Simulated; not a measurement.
# The (110) surface of NiAl in its 1x1 cell (cut with top plane Al + Ni, bottom plane Al + Ni)

Computed with PBE (plane waves to 420 eV, PAW).

Model: 8-atom slab, Al4Ni4, 6.1 Å thick at the start (thin: gaps and levels are the slab's own), 10x8x1 mesh, Fermi-Dirac 0.1 eV, dipole correction, all atoms relaxed; symmetry of the start imposed; no spin (magnetic order not tried), no spin-orbit, no U.

The work function of the top face is 4.75 eV. The energy released by relaxation comes out as 0.12 eV and the cost comes out as very roughly 2.6 core-minutes.
